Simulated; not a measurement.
Base system: SiC in the wurtzite structure (space group P6_3mc, No. 186; a = 3.076 Å, c = 5.048 Å).

Levels (PAW): PBEsol (420 eV, without spin-orbit coupling); r2SCAN (500 eV, without spin-orbit coupling).

Its gap is 2.12 eV with PBEsol and 2.65 eV with r2SCAN.

Now apply this change: the cell is scaled by 1.0112 in all directions; the atoms relax in the strained cell.

With PBEsol the gap becomes 2.18 eV.

### Question
If the r2SCAN correction stayed the same, what would the r2SCAN gap be, and what does the r2SCAN run give?

### Answer
A rigid correction of +0.53 eV gives 2.71 eV. The r2SCAN run gives 2.70 eV, so the two effects roughly add.

Single points use the geometry relaxed with PBEsol. No phonon test of stability was made.
